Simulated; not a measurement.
Response to strain in Nb

Take Nb in the bcc (W type) structure (space group Im-3m, No. 229; a = 3.248 Å; relaxed with 0.1 eV smearing) as the base.

Strains are applied to the cell and any free atomic positions relax.

Method: DFT with LDA, PAW potentials and a 420 eV plane-wave cutoff, without spin-orbit coupling.

Candidates:
(a) isotropic strain +1.50 %
(b) isotropic strain +3.00 %
(c) isotropic strain −0.50 %
(d) isotropic strain +2.00 %

Notes on the quantities. energy relative to the base: free energy F.

Task: Order them by energy relative to the base, highest first.

Result: (b) isotropic strain +3.00 % (+76 meV/atom), (d) isotropic strain +2.00 % (+35 meV/atom), (a) isotropic strain +1.50 % (+20 meV/atom), (c) isotropic strain −0.50 % (+2.3 meV/atom)

Stability against distortions was not tested. All final runs are without spin polarisation.
